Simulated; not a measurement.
Step 5 of a relaxation of a melt-quenched model of amorphous In₂₄O₃₇Zn. It is a model cell: composition and starting density were chosen by hand, and all elements were melted together.

```
CELL_PARAMETERS angstrom
      9.76722    -0.15558    -0.13657
     -0.15558     9.33217     0.00085
     -0.13657     0.00085     9.61301
ATOMIC_POSITIONS crystal
  In 0.81244 0.20946 0.68581
  In 0.30596 0.79421 0.39717
  In 0.64921 0.69231 0.56148
  In 0.95843 0.90404 0.52288
  In 0.81674 0.46585 0.36595
  In 0.80669 0.83896 0.17871
  In 0.20914 0.90128 0.75803
  In 0.25876 0.61579 0.99383
  In 0.98824 0.18191 0.29527
  In 0.18416 0.48027 0.29084
  In 0.15045 0.22016 0.58890
  In 0.97835 0.59825 0.70309
  In 0.46198 0.91618 0.03417
  In 0.06949 0.26544 0.93345
  In 0.29876 0.51005 0.67674
  In 0.54117 0.52491 0.18011
  In 0.60681 0.54200 0.85696
  In 0.40271 0.21717 0.84239
  In 0.54383 0.35443 0.52720
  In 0.53500 0.01001 0.59534
  In 0.81051 0.88334 0.84934
  In 0.36745 0.17150 0.25812
  In 0.12651 0.91122 0.12755
  In 0.69746 0.20617 0.02352
  O  0.51517 0.83112 0.46333
  O  0.37170 0.44825 0.88828
  O  0.74429 0.99010 0.64836
  O  0.68281 0.95685 0.04142
  O  0.27050 0.58409 0.47137
  O  0.25853 0.85489 0.96788
  O  0.95457 0.94330 0.30420
  O  0.19447 0.69409 0.20781
  O  0.07241 0.39195 0.71800
  O  0.95736 0.13268 0.53433
  O  0.98767 0.84511 0.73281
  O  0.19585 0.20382 0.37818
  O  0.80152 0.26101 0.22002
  O  0.47029 0.14763 0.05220
  O  0.35472 0.29482 0.62777
  O  0.11123 0.13816 0.11333
  O  0.64188 0.75542 0.77911
  O  0.94642 0.82564 0.02017
  O  0.18867 0.66336 0.77745
  O  0.66015 0.42998 0.03528
  O  0.83473 0.56328 0.85235
  O  0.36668 0.39702 0.21963
  O  0.86334 0.68027 0.51792
  O  0.42187 0.98897 0.77363
  O  0.75943 0.38093 0.56450
  O  0.18536 0.90926 0.53587
  O  0.33694 0.94766 0.23133
  O  0.51780 0.53670 0.65319
  O  0.79973 0.62084 0.20123
  O  0.18642 0.13478 0.80271
  O  0.47797 0.68627 0.04629
  O  0.52305 0.15783 0.42638
  O  0.01261 0.40257 0.38429
  O  0.60522 0.52640 0.38603
  O  0.87461 0.16668 0.89361
  O  0.08752 0.46297 0.05095
  O  0.61558 0.24952 0.79652
  Zn 0.90076 0.54691 0.03944
```

Calculation: PBE, scalar-relativistic without spin-orbit coupling (plane waves to 420 eV, PAW). Sampling: the zone centre alone; Fermi-Dirac width 0.02 eV; no spin polarisation.

**Question.** What forces act on the atoms?

**Answer.** 
```csv
atom,Fx,Fy,Fz
In1,-0.02,0.10,0.05
In2,0.03,-0.07,-0.10
In3,-0.10,-0.01,0.12
In4,-0.05,-0.01,0.08
In5,0.02,-0.04,-0.07
In6,-0.01,0.00,0.02
In7,0.04,-0.06,0.06
In8,0.00,-0.04,0.04
In9,-0.03,0.09,0.00
In10,0.01,-0.18,0.05
In11,0.09,-0.09,-0.06
In12,0.01,0.04,0.02
In13,-0.04,-0.12,-0.15
In14,0.06,0.11,0.02
In15,-0.01,-0.02,0.03
In16,0.03,0.00,0.06
In17,0.02,-0.08,0.02
In18,0.02,0.02,0.03
In19,0.05,-0.03,0.04
In20,0.02,-0.02,-0.05
In21,-0.05,0.25,-0.05
In22,-0.04,0.01,-0.01
In23,0.04,0.05,0.08
In24,0.00,0.07,0.08
O25,0.03,0.01,0.06
O26,-0.05,0.01,0.01
O27,0.04,0.01,-0.03
O28,0.04,-0.03,-0.01
O29,0.00,0.08,0.05
O30,-0.04,0.01,-0.02
O31,0.03,-0.06,-0.09
O32,-0.01,0.05,0.03
O33,0.01,-0.05,-0.02
O34,0.00,0.03,-0.07
O35,-0.06,0.00,-0.01
O36,-0.03,0.21,0.04
O37,0.01,-0.01,0.00
O38,-0.01,0.05,0.02
O39,0.04,-0.01,0.01
O40,-0.06,-0.05,-0.02
O41,0.01,0.05,0.02
O42,-0.03,-0.14,-0.03
O43,-0.05,-0.01,-0.06
O44,-0.08,-0.08,0.02
O45,0.07,-0.23,-0.01
O46,0.03,0.02,-0.05
O47,0.03,-0.02,-0.01
O48,0.04,-0.01,0.01
O49,-0.01,-0.07,0.03
O50,0.00,0.08,0.03
O51,0.03,-0.01,0.01
O52,0.04,0.07,0.08
O53,0.02,-0.03,-0.21
O54,-0.06,0.00,-0.01
O55,0.04,-0.01,-0.01
O56,0.04,-0.03,0.03
O57,0.01,0.04,-0.08
O58,0.09,0.04,-0.04
O59,-0.03,-0.17,-0.06
O60,-0.12,-0.01,-0.02
O61,0.00,0.02,-0.09
Zn62,-0.09,0.27,0.23
```
(forces in eV/Å)
